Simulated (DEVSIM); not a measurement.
Device: TiN/AlN/p-InP capacitor, at 300 K.

```tsv
layer (left to right)	material	thickness (nm)	Na (cm⁻³)
1	AlN	2.90	-
2	InP	550	1.3e18
```

Metal gate on the left, work function 4.7 eV. Fixed charge at the semiconductor interface 6.1e10 cm⁻² (in units of +e); no interface traps.

This is a model device: material constants are rounded textbook-type values typed into the input, and sizes, dopings and lifetimes were drawn at random. Values at 300 K.

```csv
parameter,AlN,InP
gap (eV),6.1,1.344
affinity (eV),1.9,4.38
permittivity,8.5,12.5
Nc (cm⁻³),-,5.7e17
Nv (cm⁻³),-,1.1e19
```

Simulated with DEVSIM: 1D Poisson equation in equilibrium, Boltzmann statistics, complete ionisation; no quantum confinement or tunnelling. Metal contacts follow the ideal Schottky-Mott rule: no Fermi-level pinning, no interface dipoles.

Tabulate band edges, carrier densities and field at -0.1 V on the gate.

Energies count from the Fermi level of the right contact; mesh points crowd at the junctions.

```csv
x (μm),Ec (eV),Ev (eV),n (cm⁻³),p (cm⁻³),field (V/cm)
0.000,2.900,-3.200,< 1e2,< 1e2,710000
0.0007133,2.950,-3.150,< 1e2,< 1e2,710000
0.001498,3.006,-3.094,< 1e2,< 1e2,710000
0.002278,3.061,-3.039,< 1e2,< 1e2,710000
0.003210,0.640,-0.704,1.0e7,1.6e7,480000
0.004354,0.694,-0.650,1200000,1.3e8,460000
0.006385,0.784,-0.560,38000,4.4e9,420000
0.01184,0.988,-0.356,< 1e2,1.1e13,320000
0.01968,1.182,-0.162,< 1e2,2.1e16,170000
0.03358,1.284,-0.060,< 1e2,1.1e18,13000
0.05826,1.289,-0.055,< 1e2,1.3e18,18
0.1205,1.289,-0.055,< 1e2,1.3e18,≈ 0
0.2126,1.289,-0.055,< 1e2,1.3e18,≈ 0
0.3503,1.289,-0.055,< 1e2,1.3e18,≈ 0
0.4603,1.289,-0.055,< 1e2,1.3e18,≈ 0
0.5012,1.289,-0.055,< 1e2,1.3e18,≈ 0
0.5243,1.289,-0.055,< 1e2,1.3e18,≈ 0
0.5373,1.289,-0.055,< 1e2,1.3e18,≈ 0
0.5461,1.289,-0.055,< 1e2,1.3e18,≈ 0
0.5496,1.289,-0.055,< 1e2,1.3e18,≈ 0
0.5515,1.289,-0.055,< 1e2,1.3e18,≈ 0
0.5529,1.289,-0.055,< 1e2,1.3e18,≈ 0
```
